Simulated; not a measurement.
Band offset of GaP/ZnS (110) on ZnS by the potential line-up, from a (110) superlattice of 7 layers of GaP and 7 of ZnS (both in the zinc blende type), in-plane lattice that of ZnS; the cell holds Ga7P7Zn7S7. Offsets are the edge of ZnS less that of GaP.

Levels used, each named beside its values: PBE (plane waves to 420 eV, PAW); HSE06 (plane waves to 420 eV, PAW). Geometries and values that name no level are of the first. Scalar-relativistic, without spin–orbit coupling; PBE gaps are too small against experiment. Its k-point mesh 6×5×1, Fermi–Dirac width 0.01 eV. HSE06 ran on meshes of its own (5×4×5); its edges and gaps are taken over the mesh and over extra points off it, mostly where PBE has its edges.

```tsv
quantity (eV)	GaP	ZnS
valence edge over the bulk's mean potential (HSE06)	3.122	1.463
conduction edge over the same (HSE06)	5.276	4.689
```

In the superlattice the mean electrostatic potential energy in ZnS lies +0.469 eV against that in GaP (PBE).

Work out the offsets and the type of alignment.

Valence: 1.463 − (3.122) + (+0.469) = -1.19 eV. Conduction: 4.689 − (5.276) + (+0.469) = -0.12 eV. The junction is type II (staggered).
